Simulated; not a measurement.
Starting structure for CO on monolayer 1H MoS2, one in a 3x3 cell, started at the site 'bridge S-S (span 3.2 Å)'.

Host crystal: monolayer 1H MoS2, with a band gap (PBE, scalar-relativistic without spin-orbit coupling).

```
CELL_PARAMETERS angstrom
      9.55396     0.00000     0.00000
     -4.77698     8.27397     0.00000
      0.00000     0.00000    22.50000
ATOMIC_POSITIONS crystal
  Mo 0.11111 0.22222 0.50000
  Mo 0.11111 0.55556 0.50000
  Mo 0.11111 0.88889 0.50000
  Mo 0.44444 0.22222 0.50000
  Mo 0.44444 0.55556 0.50000
  Mo 0.44444 0.88889 0.50000
  Mo 0.77778 0.22222 0.50000
  Mo 0.77778 0.55556 0.50000
  Mo 0.77778 0.88889 0.50000
  S  0.22222 0.11111 0.56945
  S  0.22222 0.44444 0.56945
  S  0.22222 0.77778 0.56945
  S  0.55556 0.11111 0.56945
  S  0.55556 0.44444 0.56945
  S  0.55556 0.77778 0.56945
  S  0.88889 0.11111 0.56945
  S  0.88889 0.44444 0.56945
  S  0.88889 0.77778 0.56945
  S  0.22222 0.11111 0.43055
  S  0.22222 0.44444 0.43055
  S  0.22222 0.77778 0.43055
  S  0.55556 0.11111 0.43055
  S  0.55556 0.44444 0.43055
  S  0.55556 0.77778 0.43055
  S  0.88889 0.11111 0.43055
  S  0.88889 0.44444 0.43055
  S  0.88889 0.77778 0.43055
  C  0.05556 0.27778 0.64056
  O  0.05556 0.27778 0.69168
```

These are PBE (plane waves to 420 eV, PAW) values and carry that method's errors.

Set-up: 29 atoms; mesh 2x2x1; 0.01 eV smearing; dipole correction on; 1 atoms held, the rest relaxed; no symmetry held; no spin, no spin-orbit, no U, no dispersion correction. Held atoms (counted from 1): 5.

Question: Which atoms move most when this structure relaxes, how far, and what energy is gained?

Answer: the energy falls by 1.18 eV. At the end no host atom lies within bonding distance. In PBE it is, or lies within 0.03 eV of, the lowest of the starts that converged. Moves over a fifth of the largest (Å, atoms counted from 1):

| atom | Δx | Δy | Δz |
|---|---|---|---|
| C28 | -0.50 | 0.29 | 2.16 |
| O29 | 0.35 | -0.19 | 1.58 |

Path of the relaxation:

```csv
step,E − E_final (eV),largest force component (eV/Å)
1,1.184,1.960
4,0.437,1.814
7,0.122,1.050
10,0.018,0.070
13,0.003,0.025
17,0.000,0.113
21,0.000,0.039
24,0.000,0.028
```
